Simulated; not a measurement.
KNbO3: pressure series

The reference is KNbO₃ in the cubic perovskite structure (space group Pm-3m, No. 221).

```cif
data_KNbO3
_chemical_formula_sum 'K1 Nb1 O3'
_space_group_name_H-M_alt 'Pm-3m'
_space_group_IT_number 221
_space_group_name_Hall '-P 4 2 3'
_cell_length_a 4.02640
_cell_length_b 4.02640
_cell_length_c 4.02640
_cell_angle_alpha 90.000
_cell_angle_beta 90.000
_cell_angle_gamma 90.000
loop_
_atom_site_label
_atom_site_type_symbol
_atom_site_symmetry_multiplicity
_atom_site_Wyckoff_symbol
_atom_site_fract_x
_atom_site_fract_y
_atom_site_fract_z
_atom_site_occupancy
K1 K 1 a 0.00000 0.00000 0.00000 1
Nb1 Nb 1 b 0.50000 0.50000 0.50000 1
O1 O 3 c 0.00000 0.50000 0.50000 1
```

Cell and atoms are relaxed at each pressure.

The values are results of an electronic-structure code, PBE, PAW, cutoff 420 eV, no SOC, not measurements.

```csv
case,band gap,smallest direct gap,lattice parameter a
base,1.53 eV,2.18 eV,4.026 Å
pressure −2 GPa,…,…,…
pressure −1 GPa,1.52 eV,2.17 eV,4.034 Å
pressure 0.9 GPa,1.54 eV,2.19 eV,4.020 Å
pressure 2.1 GPa,1.55 eV,2.21 eV,4.011 Å
pressure 4.5 GPa,1.58 eV,2.23 eV,3.994 Å
pressure 9 GPa,1.62 eV,2.27 eV,3.965 Å
pressure 15 GPa,1.68 eV,2.31 eV,3.930 Å
pressure 22.5 GPa,1.73 eV,2.34 eV,3.892 Å
pressure 30 GPa,1.78 eV,2.37 eV,3.858 Å
```

Question: Some entries are withheld; estimate them.

Answer: 
- pressure −2 GPa, band gap: 1.51 eV
- pressure −2 GPa, smallest direct gap: 2.16 eV
- pressure −2 GPa, lattice parameter a: 4.042 Å

Load acts through the strain it causes; cell and atoms are relaxed under it. No phonon test of stability was made. No other phases were tried under pressure. Many cubic perovskites are stable only at high temperature; tilts and polar distortions were not tested. This is not the structure that KNbO3 has at room temperature and ambient pressure.
